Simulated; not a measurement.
A calculation on rock-salt LuN returned lattice constant a 4.784 Å, formation enthalpy -1.883 eV/atom.

Task: Which level of theory produced these numbers?
A) PBE
B) LDA
C) rVV10
D) PBE-D3(BJ)

Result: C, rVV10

The others give: PBE 4.762 Å, -1.755 eV/atom; LDA 4.656 Å, -2.157 eV/atom; PBE-D3(BJ) 4.723 Å, -1.909 eV/atom.

Unless a cell is named, each level is at its own relaxed cell (LDA 12.62, PBE 13.50, PBE-D3(BJ) 13.17, rVV10 13.68 Å³/atom).

The program's density-functional and Hartree–Fock values are scalar-relativistic unless marked +SOC, with PAW data made under PBE. The formation enthalpies are static, against hcp Lu and N₂ gas; a second code gives them about 0.08 eV per N atom lower, so the lattice constant is the safer guide to the level.
